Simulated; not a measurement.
```
CELL_PARAMETERS angstrom
      3.83836     3.83890     3.83836
      3.83836    -3.83890     3.83836
      3.83869    -3.83890    -3.83869
ATOMIC_POSITIONS crystal
  Ir 0.00035 0.74912 0.75000
  Ir 0.25088 0.99965 0.75000
  Ir 0.00023 0.50027 0.49995
  Ir 0.49912 0.25035 0.75000
  Ir 0.25031 0.74969 0.50062
  Ir 0.74965 0.50088 0.75000
  Ir 0.00021 0.25021 0.25000
  Ir 0.49973 0.99977 0.49995
  Ir 0.24979 0.49979 0.25000
  Rh 0.74970 0.25030 0.49940
  Ir 0.50021 0.75021 0.25000
  Rh 0.00030 0.99970 0.00060
  Ir 0.25027 0.25023 0.00005
  Ir 0.74979 0.99979 0.25000
  Ir 0.49969 0.50031 0.99938
  Ir 0.74977 0.74973 0.00005
```

These are r2SCAN (plane waves to 500 eV, PAW) values and carry that method's errors. Scalar-relativistic, without spin–orbit coupling. Its k-point mesh 6×6×6, Fermi–Dirac width 0.05 eV.

Question: Give the composition and order of this alloy cell, and its volume and bond lengths.

Answer: A 16-atom cell of (Rh,Ir) started in the face-centred cubic structure, site fractions Rh 0.125, Ir 0.875, short-range order -0.05 among the nearest mixed sites of the first mixed sublattice (0 is random, a negative value favours unlike neighbours), space group Fmmm at the end, an ordered arrangement that its symmetry holds.
| Quantity | Result |
|---|---|
| volume per atom | 14.14 Å³ |
| Ir–Ir bonds (within 1.22 times the sum of covalent radii) | 2.713 Å on average, from 2.708 to 2.720 (73) |
| Ir–Rh bonds (within 1.22 times the sum of covalent radii) | 2.717 Å on average, from 2.714 to 2.721 (22) |
| Rh–Rh bonds (within 1.22 times the sum of covalent radii) | 2.721 Å on average, from 2.721 to 2.721 (1) |
